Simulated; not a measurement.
Defect migration in fcc Cu: Al-vacancy pair (Al on one host Cu site, one Cu site vacant), neutral cell. These are PBE, PAW (plane waves to 420 eV) values and carry that method's errors.

Settings: 32 host sites, the relaxed PBE lattice, a 3×3×3 k-point mesh shifted by half a step, smearing 0.10 eV, spin-restricted, no image-charge correction. Energies are static. Forms of the defect that were not tried may lie lower.

Barriers: single points on a 5×5×5 k-point mesh shifted by half a step at the bands' geometries.

The step: a nearby Cu atom hops onto the vacant site (Al-vacancy distance between ideal sites 2.57 → 3.63 Å); the atom moves 2.50 Å along (0.00, -0.48, 0.49) of the unit cell; the moving atom starts with neighbours 4 Cu at 2.54, Cu at 2.56, 3 Cu at 2.58, 2 Cu at 2.59, Cu at 2.60 Å and ends with Al at 2.58; 2 Cu at 2.54, 2 Cu at 2.55, Cu at 2.56, 2 Cu at 2.58, 3 Cu at 2.59 Å.

Task: Estimate the migration barrier of this step that PBE, PAW returns for this input.

Result: 0.70 eV, and 0.71 eV for the way back. At the saddle the moving atom has neighbours Al at 2.78; 2 Cu at 2.36, 2 Cu at 2.37, Cu at 2.79, 2 Cu at 2.80 Å. The saddle point's order was not checked, and it lies on a symmetry element of the cell, where a band can be held.
